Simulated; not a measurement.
A periodic model of liquid or glassy (it is in mid-quench) Sn$_{12}$Sb$_{24}$Te$_{12}$: The frame is taken from the quench, at a set temperature of 833 K (mean kinetic temperature of the ramp that ends there 956 K), run with the CHGNet potential and a short-range wall. The volume is set by the preparation, not predicted. It is a model cell: composition and starting density were chosen by hand, and all elements were melted together. Levels lie close to the Fermi energy in this frame, and no moments were tried. The stretch lasted under a few ps.

```yaml
crystal:
  lattice:
    - [11.46246, 0.00000, 0.00000]
    - [0.00000, 11.46246, 0.00000]
    - [0.00000, 0.00000, 11.46246]
  atoms:
    - { symbol: Sn, position: [0.69047, 0.86323, 0.29012] }
    - { symbol: Sn, position: [0.22568, 0.12811, 0.15413] }
    - { symbol: Sn, position: [0.82978, 0.94693, 0.48867] }
    - { symbol: Sn, position: [0.47035, 0.54694, 0.01419] }
    - { symbol: Sn, position: [0.80929, 0.40809, 0.82027] }
    - { symbol: Sn, position: [0.95266, 0.62052, 0.87985] }
    - { symbol: Sn, position: [0.03919, 0.40978, 0.35627] }
    - { symbol: Sn, position: [0.42503, 0.22865, 0.85364] }
    - { symbol: Sn, position: [0.32178, 0.03368, 0.35995] }
    - { symbol: Sn, position: [0.91671, 0.09386, 0.68468] }
    - { symbol: Sn, position: [0.91603, 0.90181, 0.99393] }
    - { symbol: Sn, position: [0.04084, 0.37661, 0.70837] }
    - { symbol: Sb, position: [0.85327, 0.31807, 0.50965] }
    - { symbol: Sb, position: [0.35545, 0.34961, 0.14747] }
    - { symbol: Sb, position: [0.58677, 0.09908, 0.27003] }
    - { symbol: Sb, position: [0.31767, 0.03265, 0.64226] }
    - { symbol: Sb, position: [0.39588, 0.81190, 0.71853] }
    - { symbol: Sb, position: [0.81356, 0.30064, 0.27020] }
    - { symbol: Sb, position: [0.20025, 0.35740, 0.89268] }
    - { symbol: Sb, position: [0.09691, 0.13688, 0.46254] }
    - { symbol: Sb, position: [0.89200, 0.63939, 0.31121] }
    - { symbol: Sb, position: [0.52819, 0.77467, 0.47095] }
    - { symbol: Sb, position: [0.00066, 0.37676, 0.06552] }
    - { symbol: Sb, position: [0.58923, 0.28887, 0.04748] }
    - { symbol: Sb, position: [0.46592, 0.06484, 0.03475] }
    - { symbol: Sb, position: [0.27754, 0.55202, 0.29550] }
    - { symbol: Sb, position: [0.15199, 0.75283, 0.53934] }
    - { symbol: Sb, position: [0.61425, 0.55885, 0.27726] }
    - { symbol: Sb, position: [0.62364, 0.80230, 0.05607] }
    - { symbol: Sb, position: [0.59933, 0.15658, 0.51614] }
    - { symbol: Sb, position: [0.31533, 0.58457, 0.81700] }
    - { symbol: Sb, position: [0.48181, 0.38983, 0.45764] }
    - { symbol: Sb, position: [0.43605, 0.74397, 0.22662] }
    - { symbol: Sb, position: [0.27663, 0.89370, 0.02011] }
    - { symbol: Sb, position: [0.92002, 0.08914, 0.22418] }
    - { symbol: Sb, position: [0.66259, 0.53510, 0.54163] }
    - { symbol: Te, position: [0.26057, 0.25320, 0.59006] }
    - { symbol: Te, position: [0.85517, 0.70679, 0.57522] }
    - { symbol: Te, position: [0.14811, 0.70171, 0.07041] }
    - { symbol: Te, position: [0.11844, 0.07633, 0.92711] }
    - { symbol: Te, position: [0.30066, 0.53816, 0.54934] }
    - { symbol: Te, position: [0.59499, 0.32770, 0.70396] }
    - { symbol: Te, position: [0.78674, 0.55925, 0.06463] }
    - { symbol: Te, position: [0.02986, 0.84502, 0.25797] }
    - { symbol: Te, position: [0.03738, 0.86277, 0.76439] }
    - { symbol: Te, position: [0.61935, 0.73222, 0.80375] }
    - { symbol: Te, position: [0.85398, 0.19768, 0.97173] }
    - { symbol: Te, position: [0.66008, 0.98288, 0.70933] }
```

These are PBE-D3(BJ), scalar-relativistic without spin-orbit coupling, PAW (unnamed code default set, large-core Te) (plane waves to 420 eV) values and carry that method's errors. Sampling: one k-point at (1/4, 1/4, 1/4); Fermi-Dirac width 0.1 eV; no spin polarisation. One k-point is coarse where levels lie close to the Fermi energy, as here: forces can move by some tenths of an eV/Å on a denser mesh.

What static pressure (without the ions' kinetic part) does the frame have on this sampling and cutoff?

0.60 GPa

Predict the force on each atom.


```tsv
atom	Fx	Fy	Fz
Sn1	0.58	0.51	0.46
Sn2	-0.89	0.04	-0.12
Sn3	-0.06	0.09	0.01
Sn4	0.30	0.30	-0.11
Sn5	-0.42	-0.28	0.23
Sn6	0.86	0.32	-0.32
Sn7	0.56	0.31	-0.33
Sn8	-0.64	-0.07	-0.64
Sn9	0.59	-0.81	0.71
Sn10	0.03	0.47	0.17
Sn11	-0.31	-0.02	0.76
Sn12	-0.15	0.09	-1.00
Sb13	-0.58	-0.19	1.12
Sb14	-0.09	0.57	0.31
Sb15	-0.36	-0.03	-0.18
Sb16	0.29	-0.77	-0.15
Sb17	0.02	-0.77	0.33
Sb18	-0.98	0.70	-0.50
Sb19	0.65	0.26	0.85
Sb20	-1.18	-0.64	-0.84
Sb21	-0.32	-0.10	0.33
Sb22	-0.10	-0.53	0.48
Sb23	0.13	0.72	0.03
Sb24	0.51	0.62	0.26
Sb25	1.05	-0.88	0.38
Sb26	-0.62	-0.38	-0.33
Sb27	-0.03	0.26	0.21
Sb28	0.06	-0.43	0.38
Sb29	0.50	-0.11	-1.02
Sb30	0.06	-0.36	0.35
Sb31	-0.53	-0.02	0.27
Sb32	-0.21	-0.80	-1.54
Sb33	-0.47	0.17	0.28
Sb34	0.54	0.15	-0.71
Sb35	0.37	-0.71	0.23
Sb36	0.34	0.78	-0.18
Te37	0.22	2.20	0.30
Te38	0.99	-0.13	-0.35
Te39	-0.48	-1.42	-0.33
Te40	0.24	-0.15	-0.20
Te41	-0.65	0.73	0.46
Te42	0.09	0.34	0.62
Te43	-0.22	0.35	0.33
Te44	0.01	-0.08	0.25
Te45	0.28	-0.27	-0.55
Te46	0.16	-0.24	0.08
Te47	-0.50	0.00	-0.22
Te48	0.39	0.23	-0.56
```
(forces in eV/Å)
